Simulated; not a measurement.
# Effective masses and thermopower of BP under load (space group Imm2)

Consider the following.

```xyz
2
Lattice="-0.0030 2.2572 2.2614 2.2572 -0.0030 2.2614 2.2542 2.2542 0.0000" Properties=species:S:1:pos:R:3 pbc="T T T"
B      0.0000     0.0000    -0.0006
P      1.1271     1.1271     1.1313
```

Calculation: PBEsol with spin-orbit coupling, rigid bands (plane waves, PAW). Condition of this run: uniaxial stress along [110] of 1 GPa (compression positive) (the target of the relaxation). How the cell was made: cell and atoms relaxed with PBEsol, then loaded as said.

| Property | Result |
|---|---|
| band gap | 1.08 eV |
| electron conductivity mass (300 K, dilute) | 0.36 (x), 0.36 (y), 0.28 (z) mₑ |
| hole conductivity mass (300 K, dilute) | about 0.42 mₑ along each of x, y and z; not isotropic: lighter along the loaded axis [110], heavier along [1-10] |
| effective density of states N_c (300 K) | 3.2e19 cm⁻³ |
| effective density of states N_v (300 K) | 1.7e19 cm⁻³ |
| density-of-states mass, electrons | 1.18 mₑ |
| density-of-states mass, holes | 0.78 mₑ |
| Seebeck coefficient, n-type 1e19 cm⁻³, 300 K | -332 μV/K |
| best n-type power factor at 300 K for τ = 10 fs (best axis; densities from 1e16 to 1e21 cm⁻³ tried, whether or not they can be reached) | 19.7 μW/(cm·K²) at 1e20 cm⁻³ |
| Seebeck coefficient, p-type 1e19 cm⁻³, 300 K | 321 μV/K |
| best p-type power factor at 300 K for τ = 10 fs (best of x, y and z; densities from 1e16 to 1e21 cm⁻³ tried, whether or not they can be reached) | 14.9 μW/(cm·K²) at 1e20 cm⁻³ |

Rigid bands; masses and Seebeck coefficients take one relaxation time τ for all states and one kind of carrier; polarons and phonon drag are left out.
